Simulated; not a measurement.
## A self-consistent single point of GaCu3 (P6_3/mmc, 8 atoms in the cell) with the unnamed code

Method of the run: LDA (PW92), PAW files made with PBE (plane waves; the unnamed code).

The input file:

Unnamed-code input:
```yaml
# GaCu3
crystal:
  lattice:
    - [5.15739000, 0.00000000, 0.00000000]
    - [-2.57869500, 4.46643100, 0.00000000]
    - [0.00000000, 0.00000000, 4.20124000]
  atoms:
    - { symbol: Ga, position: [0.33333300, 0.66666700, 0.75000000] }
    - { symbol: Ga, position: [0.66666700, 0.33333300, 0.25000000] }
    - { symbol: Cu, position: [0.16538500, 0.33077000, 0.25000000] }
    - { symbol: Cu, position: [0.83461500, 0.66923000, 0.75000000] }
    - { symbol: Cu, position: [0.83461500, 0.16538500, 0.75000000] }
    - { symbol: Cu, position: [0.16538500, 0.83461500, 0.25000000] }
    - { symbol: Cu, position: [0.66923000, 0.83461500, 0.25000000] }
    - { symbol: Cu, position: [0.33077000, 0.16538500, 0.75000000] }
basis:
  ecutwfc: 420.0 eV
kpoints:
  mp_grid: { grid: [5, 5, 5] }
hamiltonian:
  xc: lda
  pseudopotentials: { paw: { folder: ./paw }, kind: paw }
scf:
  occupations: { method: gaussian, width: 0.1 eV }
output:
  forces: true
  eigenvalues: true
  stress: true
```

Log, with long lists cut:

```
WARN the atoms were moved onto the symmetric positions of the space group found under crystal.symmetry.tolerance 1.0e-5 (fractional …
WARN dft: RAYON_NUM_THREADS=1 ignored (pool sized by the plan → 1); use --threads N
Pseudopotentials: kind: paw
Pseudopotential: Ga, paw, valence charge 13
Pseudopotential: Cu, paw, valence charge 19
Crystal: 8 atoms, lattice volume = 96.776 Å³
Basis set: ecut = 420 eV, 1881 PW (Γ)
Bands: 84, of which v1, the nominal top of the filled ones, is band 70 counted from 1 (69 counted from 0)
Symmetry: 24 space group operations
Space group: P63/mmc (ITA 194), of the structure as read, at distance tolerance 4.6e-5 Å
k-points: 15 of 125
PAW frozen core: Ga, regenerated for the run's functional, and the local potential with it
PAW frozen core: Cu, regenerated for the run's functional, and the local potential with it
Initial density: superposition of atomic densities (chi_scale 0.1, normalization cell, long waves kept (reshape's long-wave potential 0.00 eV rms))
Initial wavefunctions: pseudopotential atomic-orbital guess
Eigensolver: davidson
Functional: x = slater, c = lda
SCF iter   1: F=—  HF=-46758.400126 eV  |F-HF|=—  |Δ(HF+E_count)|=         —  Δρ=3.06e-1  dr2=5.71e1  ethr=3.10e-3  ⟨swp⟩=4.9  Hψ=3908  notcnv=0  defer=11
all-band conjugate gradients solve this SCF's bands
preconditioner: auto → Kerker (q_TF=auto, 2.901 Å⁻¹)
SCF iter   2: F=—  HF=-46750.880580 eV  |F-HF|=—  |Δ(HF+E_count)|=    7.52e0  Δρ=8.41e-2  dr2=5.98e0  ethr=3.10e-3  ⟨swp⟩=2.0  Hψ=2622  notcnv=0  defer=93
SCF iter   3: F=—  HF=-46749.444894 eV  |F-HF|=—  |Δ(HF+E_count)|=    1.44e0  Δρ=4.90e-2  dr2=2.22e0  ethr=3.10e-3  ⟨swp⟩=2.0  Hψ=1562  notcnv=0  defer=93
SCF iter   4: F=—  HF=-46749.056604 eV  |F-HF|=—  |Δ(HF+E_count)|=   3.88e-1  Δρ=1.01e-2  dr2=1.47e-1  ethr=1.59e-3  ⟨swp⟩=2.0  Hψ=1731  notcnv=0  defer=93
SCF iter   5: F=—  HF=-46749.095898 eV  |F-HF|=—  |Δ(HF+E_count)|=   3.93e-2  Δρ=1.86e-3  dr2=4.07e-3  ethr=1.05e-4  ⟨swp⟩=2.0  Hψ=2104  notcnv=0  defer=93
SCF iter   6: F=—  HF=-46749.098952 eV  |F-HF|=—  |Δ(HF+E_count)|=   3.05e-3  Δρ=7.69e-4  dr2=1.32e-3  ethr=2.91e-6  ⟨swp⟩=2.1  Hψ=2204  notcnv=0  defer=93
SCF iter   7: F=—  HF=-46749.098805 eV  |F-HF|=—  |Δ(HF+E_count)|=   1.46e-4  Δρ=6.64e-4  dr2=2.28e-4  ethr=9.46e-7  ⟨swp⟩=2.0  Hψ=1860  notcnv=0  defer=93
SCF iter   8: F=—  HF=-46749.098486 eV  |F-HF|=—  |Δ(HF+E_count)|=   3.20e-4  Δρ=1.36e-4  dr2=1.51e-5  ethr=1.63e-7  ⟨swp⟩=2.0  Hψ=1808  notcnv=0  defer=93
SCF iter   9: F=—  HF=-46749.098475 eV  |F-HF|=—  |Δ(HF+E_count)|=   1.06e-5  Δρ=3.43e-5  dr2=1.15e-6  ethr=1.08e-8  ⟨swp⟩=2.0  Hψ=1690  notcnv=0  defer=93
SCF iter  10: F=—  HF=-46749.098475 eV  |F-HF|=—  |Δ(HF+E_count)|=   2.06e-7  Δρ=7.47e-6  dr2=7.01e-8  ethr=7.14e-11  ⟨swp⟩=8.1  Hψ=6177  notcnv=0
SCF iter  11: F=-46749.098475 eV  HF=-46749.098475 eV  |F-HF|=9.60e-10  |Δ(HF+E_count)|=   2.59e-8  Δρ=1.98e-6  dr2=2.99e-9  ethr=5.01e-11  ⟨swp⟩=3.3  Hψ=3432  notcnv=0
SCF 1 converged in 11 iterations: F = -46749.098475 eV  dr2 = 2.99e-9
SCF converged after 11 iterations
Free energy (F): -46749.098475 eV
Harris-Foulkes:  -46749.098475 eV  (|F-HF|=9.60e-10)
Internal energy: -46749.090189 eV  (E = F + TS)
E sigma→0 (E₀):  -46749.094332 eV
Entropy (-TS):   -0.008286 eV (-1.036 meV/atom)
Fermi energy:    16.011358 eV
--- Per-component energies (eV) ---
  E_band       = -2200.978198
  E_kinetic    = 1804.991339
  E_local      = -29689.059800  (includes V_loc(G=0)·N_el)
  E_nonlocal   = 5173.233677
  E_hartree    = 13215.499745
  E_xc         = -543.423570
  E_vxc        = -653.871100  (∫ρ·V_xc dr)
  E_paw        = -14300.331063  (= ΣΔE_a)
  E_vpaw       = -5267.277977  (= ΣTr[D̂ρ^β])
  E_aug_tail   = 0.004949  (compensation charges beyond the density's cutoff)
  E_ewald      = -22416.160395
  E_core_change = 6.154928  (= ΣΔE_core)
  E_smearing   = -0.008286  (= −TS)
  E_closure    = -0.000000  (closes the sum)
  Σ components = -46749.098475   (vs F -46749.098475, Δ=0.00e0)
--- Forces (eV/Å), atoms counted from 1 ---
  atom   1  Ga     0.00000000     0.00000000     0.00000000
  atom   2  Ga    -0.00000000    -0.00000000     0.00000000
  atom   3  Cu     0.00000000    -0.04576169     0.00000000
  atom   4  Cu     0.00000000     0.04576169     0.00000000
  atom   5  Cu     0.03963078    -0.02288084     0.00000000
  atom   6  Cu    -0.03963078     0.02288084     0.00000000
  atom   7  Cu     0.03963078     0.02288084     0.00000000
  atom   8  Cu    -0.03963078    -0.02288084     0.00000000
  max |Σ_I F_I| component: 3.47e-18 eV/Å
--- Stress (GPa, compression-positive) ---
       -6.520068       0.000000       0.000000
        0.000000      -6.520068       0.000000
        0.000000       0.000000      -7.715404
  P = ⅓ Tr σ = -6.9185 GPa (-69.185 kbar)
  The stress holds the Pulay correction. Without it, at fixed plane waves, as pw.x and ABINIT print it: P = -7.0007 GPa
--- Band table (eV; the first three rows and the last of 15) ---
  k-point 0: bands = ["-96.2786", "-96.2698", "-96.2698", "-96.2694", "-96.2652", "-96.2652", "-54.1312", "-54.1265", "-54.1265", "-54.1176", "-54.1176", "-54.1066", "-54.1066", "-54.1054", "-54.1033", "-54.0884", "-54.0812", "-54.0723", "-54.0723", [...]
  k-point 1: bands = ["-96.2778", "-96.2703", "-96.2694", "-96.2694", "-96.2656", "-96.2656", "-54.1314", "-54.1314", "-54.1264", "-54.1219", "-54.1219", "-54.1037", "-54.1031", "-54.0976", "-54.0976", "-54.0880", "-54.0835", "-54.0719", "-54.0719", [...]
  k-point 2: bands = ["-96.2755", "-96.2726", "-96.2682", "-96.2682", "-96.2668", "-96.2668", "-54.1341", "-54.1341", "-54.1299", "-54.1299", "-54.1152", "-54.1064", "-54.0970", "-54.0895", "-54.0855", "-54.0839", "-54.0839", "-54.0772", "-54.0747", [...]
  k-point 14: bands = ["-96.2728", "-96.2710", "-96.2700", "-96.2695", "-96.2677", "-96.2670", "-54.1319", "-54.1291", "-54.1233", "-54.1202", "-54.1094", "-54.1088", "-54.1011", "-54.0913", "-54.0852", "-54.0830", "-54.0754", "-54.0730", [...]
```

The run converged in 11 iterations.

The starting cell comes from a database of computed structures (which also holds hypothetical and non-ambient phases and stackings), without a prior relaxation at this level. Spin polarisation is off. With a pressure of about -7 GPa the cell is away from its equilibrium volume at this level. The unnamed code's pressure includes its estimate of the finite-basis (Pulay) stress.
